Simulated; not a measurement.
The reference is PbS in the rock salt structure (space group Fm-3m, No. 225).

```
PbS
1.0
    0.00000     2.98736     2.98736
    2.98736     0.00000     2.98736
    2.98736     2.98736     0.00000
Pb S
1 1
Cartesian
  0.00000   0.00000   0.00000
  2.98736   2.98736   2.98736
```

Method: r2SCAN, no SOC.

Before the change:

| Quantity | Value |
|---|---|
| Valley order | L along ⟨111⟩ 0.69 eV; a point along ⟨110⟩, about 0.6 Å⁻¹ from Γ 1.58 eV |
| Pressure | -0.01 GPa |
| Width of the top valence band | 3.46 eV |

Modification: an isotropic linear strain of −0.50 %, atoms relaxed at fixed cell.

Problem. What happens to the mean gap deformation potential ΔEg/Δln V, valley order, pressure and width of the top valence band?

Solution. The mean gap deformation potential ΔEg/Δln V comes out as +3.7 eV; the valley order (the lowest conduction-band minima on the path, energy above the VBM, named in the base's zone) changes from L along ⟨111⟩ 0.69 eV; a point along ⟨110⟩, about 0.6 Å⁻¹ from Γ 1.58 eV to L along ⟨111⟩ 0.64 eV; a point along ⟨110⟩, about 0.7 Å⁻¹ from Γ 1.54 eV (the point's apparent shift from 0.6 to 0.7 Å⁻¹ comes from the path's sampling and rounding); the pressure increases by 0.90 GPa to 0.89 GPa; the width of the top valence band increases by 0.12 eV, from 3.46 eV to 3.58 eV.

Spin-orbit coupling, missing from these scalar runs, narrows the gap of PbS markedly. Gaps are Kohn–Sham eigenvalue differences; without this coupling, the gap here lies above the measured one. No phonon test of stability was made.
